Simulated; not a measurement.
Structure of amorphous Si24O48Cu (periodic cell): The frame is taken from the quench, at a set temperature of 300 K (mean kinetic temperature of the stretch 330 K), run with the CHGNet potential and a short-range wall. O atoms were pushed apart under 1.9 Å during the dynamics, to hinder bonds among them. The volume is set by the preparation, not predicted. It is a model cell: composition and starting density were chosen by hand, and all elements were melted together. The stretch lasted under a few ps.

```xyz
73
Lattice="10.3209 0.0000 0.0000 0.0000 10.3209 0.0000 0.0000 0.0000 10.3209" Properties=species:S:1:pos:R:3 pbc="T T T"
Si     6.4752     3.5838     1.4303
Si     0.1032     4.6521     4.1581
Si     3.6331     1.8355     2.8157
Si     4.8911     1.6014     0.0237
Si     2.9201     0.1571     8.9486
Si     4.0844     6.1443     6.2015
Si     9.1764     3.9017    10.2061
Si     2.6336     4.7544     2.1282
Si     6.9817    10.2931     8.8108
Si     9.1011     2.1678     4.9196
Si     5.1394     6.0804     3.1532
Si     3.4366     8.9040     6.2172
Si     8.2796     2.4828     7.7696
Si     2.0623     3.7040     6.5058
Si     8.8164     7.2567     5.2611
Si     6.1338     8.0377     6.6581
Si     0.7215     2.2213     8.7439
Si     0.0080     7.3144     8.0801
Si     1.3707     8.5867    10.1494
Si     6.5226     1.1128     3.4207
Si     7.2366     8.3268     2.7905
Si     1.1060     5.6290    10.1009
Si     1.7093     0.9645     4.9526
Si     8.9413     8.5269     0.0962
O      6.0470     4.8390     2.4376
O      4.8413     1.2906     3.9202
O      6.6480     9.0185     7.8502
O      1.7697     7.0493     0.2205
O      0.0716     9.1072     0.6498
O      5.0362     8.9450     5.7447
O      9.9004     5.2383     0.3060
O      1.6922     3.3735     8.0914
O      0.0794     2.6504    10.1992
O      7.3412     7.2918     5.9992
O      4.8180     5.7968     4.7077
O      2.7199     9.5675    10.2976
O      3.3502     4.7247     6.6276
O      7.1133     1.3814     8.0294
O      0.8699     4.2915     5.6087
O      3.6704     6.0066     2.4294
O      3.4900     3.4470     2.7140
O      7.8079     1.3278     4.3709
O      9.7614     1.8617     7.7725
O      2.2598     1.3061     3.4600
O      8.4232     8.2136     3.9392
O      6.8266     9.9233     2.8641
O      0.9959     8.5475     8.5651
O      9.4071     5.9085     4.5117
O      9.9048     7.4802     6.5108
O      0.8668     5.9549     8.5015
O      1.2121     4.8168     3.0045
O      0.1187     1.1231     5.0609
O      2.4659     2.2209     5.7880
O      2.1482     4.6088     0.5588
O      5.1973     6.7500     7.2524
O      3.0091     7.3595     6.0438
O      8.3226     3.7780     8.8282
O      3.5144     9.4954     7.7783
O      1.4578     0.7708     8.6616
O      9.0969     7.4401     9.2311
O      5.8403     0.3595    10.0260
O      2.3716     9.8769     5.4074
O      8.0486     3.8022     1.0186
O      5.9554     7.4345     2.9023
O      9.5617     3.3154     3.8087
O      7.8843     8.0770     1.2877
O      4.0224     1.2803     1.3690
O      8.2803     9.8535     9.7180
O      3.7640     1.5767     9.1927
O      8.2717     2.9698     6.1457
O      6.4455     2.2411     2.3309
O      5.5515     3.1871     0.1268
Cu     4.3826     1.8318     5.7542
```

All values below come from PBE, scalar-relativistic without spin-orbit coupling (plane waves to 420 eV, PAW). Sampling: the zone centre alone; Fermi-Dirac width 0.02 eV; collinear spin, started from a total moment of 1 μB (at the end a net moment of 1.0 μB).

What static pressure (without the ions' kinetic part) does the frame have on this sampling and cutoff?

-6.6 kbar

Give the DFT forces beside those of the CHGNet potential, and the mean absolute difference of the components.


```json
[
 {"atom": "Si1", "Fx": "0.74", "Fy": "1.06", "Fz": "0.85", "Fx CHGNet": "0.94", "Fy CHGNet": "1.09", "Fz CHGNet": "0.75"},
 {"atom": "Si2", "Fx": "-0.08", "Fy": "-0.03", "Fz": "1.46", "Fx CHGNet": "-0.08", "Fy CHGNet": "0.21", "Fz CHGNet": "1.31"},
 {"atom": "Si3", "Fx": "0.86", "Fy": "-0.16", "Fz": "0.77", "Fx CHGNet": "0.60", "Fy CHGNet": "0.14", "Fz CHGNet": "0.31"},
 {"atom": "Si4", "Fx": "-0.23", "Fy": "1.93", "Fz": "0.52", "Fx CHGNet": "-0.20", "Fy CHGNet": "1.71", "Fz CHGNet": "0.37"},
 {"atom": "Si5", "Fx": "0.51", "Fy": "0.70", "Fz": "-0.33", "Fx CHGNet": "0.31", "Fy CHGNet": "0.56", "Fz CHGNet": "0.08"},
 {"atom": "Si6", "Fx": "0.66", "Fy": "-1.62", "Fz": "-1.09", "Fx CHGNet": "0.70", "Fy CHGNet": "-1.39", "Fz CHGNet": "-1.07"},
 {"atom": "Si7", "Fx": "-0.26", "Fy": "-2.58", "Fz": "0.69", "Fx CHGNet": "0.03", "Fy CHGNet": "-2.32", "Fz CHGNet": "0.78"},
 {"atom": "Si8", "Fx": "0.21", "Fy": "-0.47", "Fz": "0.99", "Fx CHGNet": "0.10", "Fy CHGNet": "-0.25", "Fz CHGNet": "0.89"},
 {"atom": "Si9", "Fx": "-0.51", "Fy": "-0.76", "Fz": "2.44", "Fx CHGNet": "-0.29", "Fy CHGNet": "-0.96", "Fz CHGNet": "2.58"},
 {"atom": "Si10", "Fx": "-0.80", "Fy": "0.32", "Fz": "-0.37", "Fx CHGNet": "-0.88", "Fy CHGNet": "0.42", "Fz CHGNet": "-0.35"},
 {"atom": "Si11", "Fx": "-0.07", "Fy": "-2.68", "Fz": "-1.02", "Fx CHGNet": "0.06", "Fy CHGNet": "-2.55", "Fz CHGNet": "-1.15"},
 {"atom": "Si12", "Fx": "0.27", "Fy": "2.24", "Fz": "0.84", "Fx CHGNet": "0.25", "Fy CHGNet": "1.72", "Fz CHGNet": "0.96"},
 {"atom": "Si13", "Fx": "0.42", "Fy": "1.66", "Fz": "-1.82", "Fx CHGNet": "0.39", "Fy CHGNet": "1.69", "Fz CHGNet": "-1.59"},
 {"atom": "Si14", "Fx": "0.86", "Fy": "-0.34", "Fz": "0.78", "Fx CHGNet": "0.46", "Fy CHGNet": "-0.06", "Fz CHGNet": "0.89"},
 {"atom": "Si15", "Fx": "-0.16", "Fy": "-0.40", "Fz": "-1.00", "Fx CHGNet": "0.04", "Fy CHGNet": "-0.20", "Fz CHGNet": "-0.96"},
 {"atom": "Si16", "Fx": "-2.57", "Fy": "0.49", "Fz": "1.52", "Fx CHGNet": "-2.16", "Fy CHGNet": "0.44", "Fz CHGNet": "1.46"},
 {"atom": "Si17", "Fx": "-0.23", "Fy": "-1.25", "Fz": "-0.29", "Fx CHGNet": "-0.16", "Fy CHGNet": "-1.17", "Fz CHGNet": "-0.12"},
 {"atom": "Si18", "Fx": "0.02", "Fy": "0.43", "Fz": "0.81", "Fx CHGNet": "0.04", "Fy CHGNet": "0.31", "Fz CHGNet": "0.96"},
 {"atom": "Si19", "Fx": "1.98", "Fy": "0.48", "Fz": "0.53", "Fx CHGNet": "1.74", "Fy CHGNet": "0.33", "Fz CHGNet": "0.64"},
 {"atom": "Si20", "Fx": "-0.69", "Fy": "-1.77", "Fz": "0.72", "Fx CHGNet": "0.02", "Fy CHGNet": "-1.88", "Fz CHGNet": "0.21"},
 {"atom": "Si21", "Fx": "2.43", "Fy": "2.91", "Fz": "-0.89", "Fx CHGNet": "2.48", "Fy CHGNet": "2.71", "Fz CHGNet": "-1.14"},
 {"atom": "Si22", "Fx": "0.32", "Fy": "0.36", "Fz": "0.44", "Fx CHGNet": "0.11", "Fy CHGNet": "0.38", "Fz CHGNet": "0.49"},
 {"atom": "Si23", "Fx": "1.06", "Fy": "0.81", "Fz": "-0.22", "Fx CHGNet": "0.77", "Fy CHGNet": "0.61", "Fz CHGNet": "-0.38"},
 {"atom": "Si24", "Fx": "-1.64", "Fy": "1.59", "Fz": "0.99", "Fx CHGNet": "-1.42", "Fy CHGNet": "1.41", "Fz CHGNet": "1.07"},
 {"atom": "O25", "Fx": "-0.26", "Fy": "0.28", "Fz": "-0.37", "Fx CHGNet": "-0.35", "Fy CHGNet": "0.28", "Fz CHGNet": "-0.29"},
 {"atom": "O26", "Fx": "1.04", "Fy": "-0.23", "Fz": "-0.87", "Fx CHGNet": "0.98", "Fy CHGNet": "-0.11", "Fz CHGNet": "-0.19"},
 {"atom": "O27", "Fx": "-0.07", "Fy": "0.41", "Fz": "0.18", "Fx CHGNet": "-0.23", "Fy CHGNet": "0.36", "Fz CHGNet": "0.07"},
 {"atom": "O28", "Fx": "-0.33", "Fy": "0.66", "Fz": "1.15", "Fx CHGNet": "-0.25", "Fy CHGNet": "0.87", "Fz CHGNet": "1.08"},
 {"atom": "O29", "Fx": "-0.40", "Fy": "-0.66", "Fz": "0.37", "Fx CHGNet": "-0.43", "Fy CHGNet": "-0.62", "Fz CHGNet": "0.28"},
 {"atom": "O30", "Fx": "0.58", "Fy": "-0.55", "Fz": "0.04", "Fx CHGNet": "0.43", "Fy CHGNet": "-0.28", "Fz CHGNet": "-0.02"},
 {"atom": "O31", "Fx": "1.83", "Fy": "1.49", "Fz": "-0.08", "Fx CHGNet": "1.75", "Fy CHGNet": "1.39", "Fz CHGNet": "-0.17"},
 {"atom": "O32", "Fx": "-0.51", "Fy": "0.05", "Fz": "-0.64", "Fx CHGNet": "-0.42", "Fy CHGNet": "0.05", "Fz CHGNet": "-0.88"},
 {"atom": "O33", "Fx": "-1.01", "Fy": "1.39", "Fz": "-0.46", "Fx CHGNet": "-1.09", "Fy CHGNet": "1.33", "Fz CHGNet": "-0.46"},
 {"atom": "O34", "Fx": "1.86", "Fy": "-0.93", "Fz": "-0.96", "Fx CHGNet": "1.57", "Fy CHGNet": "-0.94", "Fz CHGNet": "-0.87"},
 {"atom": "O35", "Fx": "-0.14", "Fy": "0.45", "Fz": "1.68", "Fx CHGNet": "-0.22", "Fy CHGNet": "0.43", "Fz CHGNet": "1.86"},
 {"atom": "O36", "Fx": "-1.01", "Fy": "-0.97", "Fz": "0.01", "Fx CHGNet": "-0.78", "Fy CHGNet": "-0.84", "Fz CHGNet": "-0.06"},
 {"atom": "O37", "Fx": "0.04", "Fy": "0.55", "Fz": "-0.24", "Fx CHGNet": "0.03", "Fy CHGNet": "0.36", "Fz CHGNet": "-0.28"},
 {"atom": "O38", "Fx": "0.46", "Fy": "0.40", "Fz": "-0.33", "Fx CHGNet": "0.37", "Fy CHGNet": "0.44", "Fz CHGNet": "-0.40"},
 {"atom": "O39", "Fx": "-0.42", "Fy": "0.58", "Fz": "-0.41", "Fx CHGNet": "-0.25", "Fy CHGNet": "0.44", "Fz CHGNet": "-0.34"},
 {"atom": "O40", "Fx": "-0.84", "Fy": "0.03", "Fz": "-0.63", "Fx CHGNet": "-0.82", "Fy CHGNet": "0.02", "Fz CHGNet": "-0.61"},
 {"atom": "O41", "Fx": "-0.50", "Fy": "0.96", "Fz": "-0.53", "Fx CHGNet": "-0.37", "Fy CHGNet": "0.64", "Fz CHGNet": "-0.34"},
 {"atom": "O42", "Fx": "0.44", "Fy": "-0.09", "Fz": "0.20", "Fx CHGNet": "0.18", "Fy CHGNet": "-0.05", "Fz CHGNet": "0.21"},
 {"atom": "O43", "Fx": "0.69", "Fy": "-0.39", "Fz": "0.57", "Fx CHGNet": "0.72", "Fy CHGNet": "-0.36", "Fz CHGNet": "0.55"},
 {"atom": "O44", "Fx": "-0.82", "Fy": "-0.83", "Fz": "-0.60", "Fx CHGNet": "-0.77", "Fy CHGNet": "-0.83", "Fz CHGNet": "-0.48"},
 {"atom": "O45", "Fx": "0.54", "Fy": "-0.64", "Fz": "0.81", "Fx CHGNet": "0.43", "Fy CHGNet": "-0.61", "Fz CHGNet": "0.75"},
 {"atom": "O46", "Fx": "-0.89", "Fy": "-0.07", "Fz": "-0.16", "Fx CHGNet": "-1.10", "Fy CHGNet": "0.17", "Fz CHGNet": "-0.02"},
 {"atom": "O47", "Fx": "-0.57", "Fy": "-0.53", "Fz": "-1.32", "Fx CHGNet": "-0.59", "Fy CHGNet": "-0.47", "Fz CHGNet": "-1.35"},
 {"atom": "O48", "Fx": "0.19", "Fy": "-0.19", "Fz": "-0.11", "Fx CHGNet": "0.17", "Fy CHGNet": "-0.38", "Fz CHGNet": "-0.14"},
 {"atom": "O49", "Fx": "-0.37", "Fy": "0.19", "Fz": "-0.08", "Fx CHGNet": "-0.30", "Fy CHGNet": "0.24", "Fz CHGNet": "-0.01"},
 {"atom": "O50", "Fx": "-0.51", "Fy": "-0.49", "Fz": "-1.08", "Fx CHGNet": "-0.47", "Fy CHGNet": "-0.60", "Fz CHGNet": "-1.17"},
 {"atom": "O51", "Fx": "0.72", "Fy": "0.85", "Fz": "-0.47", "Fx CHGNet": "0.72", "Fy CHGNet": "0.71", "Fz CHGNet": "-0.40"},
 {"atom": "O52", "Fx": "-1.75", "Fy": "0.47", "Fz": "0.25", "Fx CHGNet": "-1.50", "Fy CHGNet": "0.52", "Fz CHGNet": "0.30"},
 {"atom": "O53", "Fx": "-0.88", "Fy": "0.68", "Fz": "1.05", "Fx CHGNet": "-0.29", "Fy CHGNet": "0.47", "Fz CHGNet": "0.99"},
 {"atom": "O54", "Fx": "0.27", "Fy": "0.03", "Fz": "-0.08", "Fx CHGNet": "0.37", "Fy CHGNet": "-0.09", "Fz CHGNet": "-0.03"},
 {"atom": "O55", "Fx": "0.25", "Fy": "0.20", "Fz": "-0.46", "Fx CHGNet": "0.31", "Fy CHGNet": "0.32", "Fz CHGNet": "-0.45"},
 {"atom": "O56", "Fx": "-1.17", "Fy": "-0.31", "Fz": "-0.16", "Fx CHGNet": "-1.10", "Fy CHGNet": "-0.30", "Fz CHGNet": "-0.19"},
 {"atom": "O57", "Fx": "-0.25", "Fy": "-0.61", "Fz": "-1.47", "Fx CHGNet": "-0.29", "Fy CHGNet": "-0.72", "Fz CHGNet": "-1.58"},
 {"atom": "O58", "Fx": "-0.19", "Fy": "0.05", "Fz": "-0.55", "Fx CHGNet": "-0.12", "Fy CHGNet": "0.05", "Fz CHGNet": "-0.83"},
 {"atom": "O59", "Fx": "-0.55", "Fy": "0.74", "Fz": "-0.07", "Fx CHGNet": "-0.49", "Fy CHGNet": "0.75", "Fz CHGNet": "-0.21"},
 {"atom": "O60", "Fx": "0.41", "Fy": "-0.87", "Fz": "-1.21", "Fx CHGNet": "0.38", "Fy CHGNet": "-0.82", "Fz CHGNet": "-1.28"},
 {"atom": "O61", "Fx": "1.68", "Fy": "-1.15", "Fz": "-1.15", "Fx CHGNet": "1.64", "Fy CHGNet": "-0.96", "Fz CHGNet": "-1.17"},
 {"atom": "O62", "Fx": "0.03", "Fy": "-0.75", "Fz": "0.22", "Fx CHGNet": "0.17", "Fy CHGNet": "-0.60", "Fz CHGNet": "0.29"},
 {"atom": "O63", "Fx": "-0.98", "Fy": "-0.37", "Fz": "0.70", "Fx CHGNet": "-1.14", "Fy CHGNet": "-0.51", "Fz CHGNet": "0.74"},
 {"atom": "O64", "Fx": "-1.31", "Fy": "-0.64", "Fz": "0.44", "Fx CHGNet": "-1.30", "Fy CHGNet": "-0.60", "Fz CHGNet": "0.50"},
 {"atom": "O65", "Fx": "-0.35", "Fy": "-0.41", "Fz": "0.49", "Fx CHGNet": "-0.42", "Fy CHGNet": "-0.58", "Fz CHGNet": "0.59"},
 {"atom": "O66", "Fx": "0.83", "Fy": "-0.26", "Fz": "-0.10", "Fx CHGNet": "0.74", "Fy CHGNet": "-0.25", "Fz CHGNet": "0.06"},
 {"atom": "O67", "Fx": "0.09", "Fy": "-0.35", "Fz": "0.11", "Fx CHGNet": "0.15", "Fy CHGNet": "-0.28", "Fz CHGNet": "0.41"},
 {"atom": "O68", "Fx": "-0.52", "Fy": "0.66", "Fz": "-0.80", "Fx CHGNet": "-0.59", "Fy CHGNet": "0.81", "Fz CHGNet": "-0.91"},
 {"atom": "O69", "Fx": "-0.30", "Fy": "-0.81", "Fz": "-0.83", "Fx CHGNet": "-0.25", "Fy CHGNet": "-0.57", "Fz CHGNet": "-0.92"},
 {"atom": "O70", "Fx": "0.64", "Fy": "-0.42", "Fz": "1.09", "Fx CHGNet": "0.66", "Fy CHGNet": "-0.44", "Fz CHGNet": "1.00"},
 {"atom": "O71", "Fx": "0.58", "Fy": "0.69", "Fz": "-1.15", "Fx CHGNet": "0.39", "Fy CHGNet": "0.55", "Fz CHGNet": "-0.88"},
 {"atom": "O72", "Fx": "-0.43", "Fy": "-1.27", "Fz": "0.13", "Fx CHGNet": "-0.53", "Fy CHGNet": "-1.31", "Fz CHGNet": "0.05"},
 {"atom": "Cu73", "Fx": "1.02", "Fy": "0.06", "Fz": "0.58", "Fx CHGNet": "0.46", "Fy CHGNet": "-0.03", "Fz CHGNet": "0.19"}
]
```
(forces in eV/Å)
Mean absolute difference 0.128 eV/Å against an r.m.s. DFT component of 0.89 eV/Å.
